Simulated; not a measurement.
**Fermi-surface data of TaN under load (space group I4/mmm)**

Input:

```xyz
2
Lattice="0.0000 2.1220 2.1876 2.1220 0.0000 2.1876 2.1220 2.1220 0.0000" Properties=species:S:1:pos:R:3 pbc="T T T"
Ta     2.1220     2.1220     2.1876
N      0.0000     0.0000     0.0000
```

Method: PBEsol with spin-orbit coupling, rigid bands (plane waves, PAW). Condition of this run: biaxial strain xx = yy = -3 %, z clamped with spin-orbit coupling. Geometry: cell and atoms relaxed with PBEsol, then loaded as said.

```
Item                                                                   Value
------------------------------------  --------------------------------------
density of states at the Fermi level      0.734 states/(eV·cell), both spins
bare Sommerfeld coefficient                        0.87 mJ/(mol of atoms·K²)
Drude plasma energy                          11.3 (x), 11.3 (y), 10.9 (z) eV
root-mean-square Fermi velocity                                    1.1e6 m/s
resistivity times τ                   3.9 (x), 3.9 (y), 4.1 (z) ×10⁻²² Ω·m·s
```

A metal at this level (no band gap); rigid bands, thermally averaged at 300 K, both spins. τ is one relaxation time for all states.

TaN under load (space group I4/mmm) is not the form stable at room temperature and pressure; it is a metastable, high-pressure, high- or low-temperature or hypothetical form.
